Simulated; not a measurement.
Consider a (001) superlattice of 1 double layers of AlAs and 17 of InAs (both in the zinc blende type), in-plane lattice that of AlAs; the cell holds Al1As18In17.

Values marked by level come from PBE (plane waves to 420 eV, PAW); HSE06 (plane waves to 420 eV, PAW). Geometries and values that name no level are of the first. No spin–orbit coupling; PBE gaps are too small against experiment. Its k-point mesh 8×8×1, Fermi–Dirac width 0.01 eV. HSE06 ran on meshes of its own (4×4×1); its edges and gaps are taken over the mesh and over extra points off it, mostly where PBE has its edges.

Problem. Predict its period and gap.

Solution. The period is 59.40 Å, the in-plane lattice vector comes out as 4.051 Å and the strain of bulk InAs held on this lattice, in plane and along the normal is -7.40 %, then +7.54 %. The PBE gap of the superlattice over the mesh and listed points off it is under 0.05 eV, a closing that PBE's small gaps can cause and the HSE06 gap of the superlattice over the mesh and listed points off it is 0.23 eV.
